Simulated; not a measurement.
Here is the system:

```
PbS
1.0
   -0.01092     3.01536     2.97906
    2.96032     0.02494     2.94320
    2.94910     2.96829     0.03615
S Pb
1 1
Cartesian
  0.00000   0.00000   0.00000
  2.94925   3.00429   2.97921
```

No spin polarisation.

Method: PBEsol (PAW, no spin-orbit coupling). Settings: 10×10×10 k-points, 0.05 eV Fermi–Dirac smearing.

Task: Predict the pressure and space group.

Result: 
- Pressure (mean of the normal stresses, compression positive): -0.55 GPa
- Space group: P-1 (No. 2)

The cells carry an imposed strain or load. No phonon test of stability was made. The cell was made from PbS in the rock salt structure (space group Fm-3m, No. 225) by this change: strain tensor (xx, yy, zz, yz, xz, xy) = (+0.30, +0.95, −0.28, +1.22, +0.01, −0.38) %.
